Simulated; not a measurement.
A user runs the unnamed code on a (100) slab of ZrO2 (cut from a parent of space group no. 225; 12 atoms in the cell) and asks whether the run is sound. The aim is a self-consistent single point with DFT, PBEsol, plane waves, PAW files made with PBE.

Input as run:

Unnamed-code input:
```yaml
crystal:
  lattice:
    - [3.511458, 0.000000, 0.000000]
    - [-3.511458, 3.511458, 0.000000]
    - [0.000000, 0.000000, 18.907700]
  atoms:
    - { symbol: O, position: [0.500000, 0.500000, 0.264443] }
    - { symbol: O, position: [0.500000, 0.000000, 0.264443] }
    - { symbol: O, position: [0.500000, 0.000000, 0.399049] }
    - { symbol: O, position: [0.500000, 0.500000, 0.399049] }
    - { symbol: O, position: [0.500000, 0.500000, 0.533650] }
    - { symbol: O, position: [0.500000, 0.000000, 0.533650] }
    - { symbol: O, position: [0.500000, 0.000000, 0.668257] }
    - { symbol: O, position: [0.500000, 0.500000, 0.668257] }
    - { symbol: Zr, position: [0.000000, 0.000000, 0.466350] }
    - { symbol: Zr, position: [0.000000, 0.500000, 0.331743] }
    - { symbol: Zr, position: [0.000000, 0.000000, 0.735557] }
    - { symbol: Zr, position: [0.000000, 0.500000, 0.600956] }
basis:
  ecutwfc: 30
kpoints:
  mp_grid:
    grid: [9, 9, 1]
hamiltonian:
  xc: pbesol
  pseudopotentials:
    paw: { folder: ./paw }
    kind: paw
scf:
  occupations:
    method: fermi_dirac
    width: 0.1 eV
output:
  forces: true
  eigenvalues: true
  stress: true
```

Output, abridged:

```
WARN basis.ecutwfc = 30 eV is below the records' recommended cutoff, and the density's cutoff is lower with it unless basis.ecutrho_ratio is high enough to …
   [... lines left out ...]
Pseudopotential: O, paw, valence charge 6
Pseudopotential: Zr, paw, valence charge 12
Crystal: 12 atoms, lattice volume = 233.138 Å³
Basis set: ecut = 30 eV, 97 PW (Γ), exchange–correlation on 16×18×72 points (8 copies of the dense FFT grid, shifted against one another)
Bands: 60, of which v1, the nominal top of the filled ones, is band 48 counted from 1 (47 counted from 0)
Symmetry: 8 space group operations
Space group: P4mm (ITA 99), of the structure as read, at distance tolerance 6.2e-5 Å
k-points: 15 of 81
PAW frozen core: O, regenerated for the run's functional, and the local potential with it
PAW frozen core: Zr, regenerated for the run's functional, and the local potential with it
Initial density: superposition of atomic densities (neutral atoms: chi_scale 0, normalization atom)
Initial wavefunctions: pseudopotential atomic-orbital guess
Eigensolver: davidson
Functional: x = pbesol(κ = 0.804, μ = 0.12345679012345678), c = pbesol(β = 0.046)
SCF iter   1: F=—  HF=-19651.509671 eV  |F-HF|=—  |Δ(HF+E_count)|=         —  Δρ=7.51e-1  dr2=3.00e3  ethr=3.10e-3  ⟨swp⟩=1.0  Hψ=1323  notcnv=0
all-band conjugate gradients solve this SCF's bands
preconditioner: auto → LDOS
SCF iter   2: F=—  HF=-18611.208579 eV  |F-HF|=—  |Δ(HF+E_count)|=    1.04e3  Δρ=1.41e-1  dr2=3.80e2  ethr=3.10e-3  ⟨swp⟩=4.1  Hψ=2646  notcnv=0  defer=27
   [... lines left out ...]
SCF iter  12: F=—  HF=-18439.465955 eV  |F-HF|=—  |Δ(HF+E_count)|=   3.41e-7  Δρ=1.73e-5  dr2=9.54e-7  ethr=2.66e-9  ⟨swp⟩=2.8  Hψ=1547  notcnv=0  defer=74
SCF iter  13: F=—  HF=-18439.465955 eV  |F-HF|=—  |Δ(HF+E_count)|=   1.68e-7  Δρ=5.85e-6  dr2=1.10e-7  ethr=9.93e-10  ⟨swp⟩=2.0  Hψ=937  notcnv=0  defer=74
SCF iter  14: F=-18439.465955 eV  HF=-18439.465955 eV  |F-HF|=7.06e-10  |Δ(HF+E_count)|=   2.34e-8  Δρ=9.06e-7  dr2=2.50e-9  ethr=1.04e-10  ⟨swp⟩=31.1  Hψ=5537  notcnv=0
SCF 1 converged in 14 iterations: F = -18439.465955 eV  dr2 = 2.50e-9
Free energy (F): -18439.465955 eV
Internal energy: -18439.458383 eV  (E = F + TS)
E sigma→0 (E₀):  -18439.462169 eV
Entropy (-TS):   -0.007572 eV (-0.631 meV/atom)
Fermi energy:    29.598277 eV
--- Forces (eV/Å), atoms counted from 1 ---
  atom   1  O      0.00000000    -0.00000000  -136.43222938
  atom   2  O     -0.00000000     0.00000000  -136.43222938
  atom   3  O     -0.00000000     0.00000000   -57.40620619
  atom   4  O     -0.00000000     0.00000000   -57.40620619
  atom   5  O      0.00000000     0.00000000    14.62878753
  atom   6  O     -0.00000000     0.00000000    14.62878753
  atom   7  O      0.00000000     0.00000000    99.89355363
   [... lines left out ...]
--- Stress (GPa, compression-positive) ---
     -764.861532       0.000000      -0.000000
        0.000000    -764.861532       0.000000
       -0.000000       0.000000    -923.905666
  P = ⅓ Tr σ = -817.8762 GPa (-8178.762 kbar)
  The stress holds no Pulay correction (an occupied level lies too near the plane-wave cutoff): it is that at fixed plane waves, as pw.x and ABINIT print it
```

Is anything amiss in this input, and did it matter?

The run is not sound. The fault is this: a cutoff meant in Ry typed as a bare number, read as eV. A bare number is read in the key's own unit, and eV, Ry (13.6 eV) and Ha (27.2 eV) lie far apart, so the setting ends up far from the one that was meant. To fix it, convert the value to the unit that the key expects. The run converged in 14 iterations without an error; against the sound input the free energy rises by 214 eV/atom and the largest force goes from 2.497 to 276.9 eV/Å.

The sound input it was made from differs as follows (other fixes are possible):
```diff
-basis:
-  ecutwfc: 30
```

With that input, the run converged in 18 iterations: free energy E − TS (on the zero of these files) -21012.5871 eV; Fermi level (on the code's own zero) 4.55 eV; pressure averaged over the cell with its vacuum 0.74 GPa; largest force (vector length) 2.497 eV/Å (DFT, PBEsol, plane waves, PAW files made with PBE).

On the sound input: the starting cell comes from a database of computed structures (which also holds hypothetical and non-ambient phases and stackings), without a prior relaxation at this level. The slab is cut from that crystal, and its faces are unrelaxed. Its lattice was rescaled in the plane by a random factor within 2.5 % of one. Spin polarisation is off, though cut faces can carry moments; the slab shows no gap. The two faces of this cut differ, and no dipole correction was used. Forces in this geometry exceed 1 eV/Å.
